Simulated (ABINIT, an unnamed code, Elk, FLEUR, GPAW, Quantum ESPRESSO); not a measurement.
**Be₂C (Fm-3m, 3 atoms in the cell) computed with different codes at matched settings**

Self-consistent single point.

```
CELL_PARAMETERS angstrom
      0.00000     2.17000     2.17000
      2.17000     0.00000     2.17000
      2.17000     2.17000     0.00000
ATOMIC_POSITIONS crystal
  Be 0.25000 0.25000 0.25000
  Be 0.75000 0.75000 0.75000
  C  0.00000 0.00000 0.00000
```

All programs got the same cell, k-point mesh and kind of occupations (in the unnamed code's words: kpoints.mp_grid.grid = 7 7 7; scf.occupations.method = fermi_dirac; scf.occupations.width = 0.05 eV); potentials, basis and cutoffs are each program's usual ones.

| code | model | gap on the mesh (eV) | cutoff |
|---|---|---|---|
| FLEUR | PBE, all-electron FLAPW (FLEUR), scalar-relativistic valence | 1.417 | Kmax 3.6 1/bohr |
| ABINIT | PBE, norm-conserving pseudopotentials (PseudoDojo nc-sr-05 PBE standard) | 1.409 | 44 Ha |
| unnamed code | PBE, default PAW files | 1.403 | default |
| Elk | PBE, all-electron FP-LAPW, Elk's shipped species files, APW+lo basis with extra local orbitals | 1.403 | rgkmax 7.5 |
| Quantum ESPRESSO | PBE, GBRV 1.5 ultrasoft (PBE) pseudopotentials | 1.406 | 40 Ry |
| GPAW | PBE, GPAW PAW datasets PBE (gpaw-data 1.0.1) | 1.394 | 950 eV |

Gaps are read on the mesh. Another mesh or the band path gives a smaller gap, so these values are not converged in the mesh.

The spread over the programs that give each value: gap on the mesh within 0.023 eV.

The starting cell has typed, rounded lattice constants, without a prior relaxation at this level. On the unnamed code's run: Another mesh or the band path of this cell gives a smaller gap, so this value is not converged in the mesh.

Q: Why do the programs differ, and what cannot be compared?

A: Differences of this kind can come from the potentials, where these differ, and from what each basis and cutoff leave unconverged. The valence holds different numbers of electrons (FLEUR 8, ABINIT 12, the unnamed code 8, Quantum ESPRESSO 12, GPAW 8). The zero of total energies and Fermi levels follows the potentials and each program's conventions, so they are not compared here. FLEUR and Elk treat all electrons, but the usual bases taken here (sphere radii, linearisation, local orbitals, empty states) were not tested for convergence, so the values are no reference for the others.

Left out of this page: CP2K and SIESTA (unsound by tests on forces, stress, charge or solver warnings).

Keys are those of the unnamed code.
